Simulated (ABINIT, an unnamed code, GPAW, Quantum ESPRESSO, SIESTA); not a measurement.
# Code comparison for Hf (P6_3/mmc, 2 atoms in the cell)

Self-consistent single point, at a second geometry (lattice scaled by 0.98). First geometry:

```yaml
crystal:
  lattice:
    - [3.22015, 0.00000, 0.00000]
    - [-1.61008, 2.78873, 0.00000]
    - [0.00000, 0.00000, 5.08893]
  atoms:
    - { symbol: Hf, position: [0.33333, 0.66667, 0.25000] }
    - { symbol: Hf, position: [0.66667, 0.33333, 0.75000] }
```

Shared settings, as the unnamed code writes them: kpoints.mp_grid.grid = 16 16 9; scf.occupations.method = gaussian; scf.occupations.width = 0.136 eV. Potentials and cutoffs stand in the table.

| code | model | ΔF from the first geometry (meV/atom) | pressure (GPa) | cutoff |
|---|---|---|---|---|
| unnamed code | PBE, default PAW files | 15.3 | 5.35 | default |
| ABINIT | PBE, PAW (JTH v2.0 PBE PAW) | 15.1 | 5.22 | 20 Ha |
| GPAW | PBE, GPAW PAW datasets PBE (gpaw-data 1.0.1) | 18.3 | 5.83 | 600 eV |
| Quantum ESPRESSO | PBE, PseudoDojo standard norm-conserving (PBE) pseudopotentials | 16.0 | 5.53 | 60 Ry |
| SIESTA | GGA PBE, numerical atomic orbitals TZP, PseudoDojo PBE standard norm-conserving potentials (rewritten from UPF to PSML) | -5.3 | 3.00 | grid 300 Ry |

On the unnamed code's run: spin-orbit coupling is off.

The spread over the programs that give each value: ΔF from the first geometry within 23.6 meV/atom; pressure within 2.83 GPa.

SIESTA uses small atom-centred bases, whose incompleteness enters pressures, forces and empty levels differently from a plane-wave cutoff. The unnamed code's pressure is given at a fixed set of plane waves, as the other plane-wave codes print theirs; with its correction for the finite basis it is 5.40 GPa. In the pressure, SIESTA (by 2.44) lies more than 1 GPa from the median of the plane-wave programs.

The starting cell comes from a database of computed structures (which also holds hypothetical and non-ambient phases and stackings), without a prior relaxation at this level. Its lattice was rescaled by a random factor within 2.5 % of one. For this run, on top of that: lattice scaled by 0.98.

Left out of this page: Elk and FLEUR (not drawn, or without a comparable value).

Keys are those of the unnamed code.
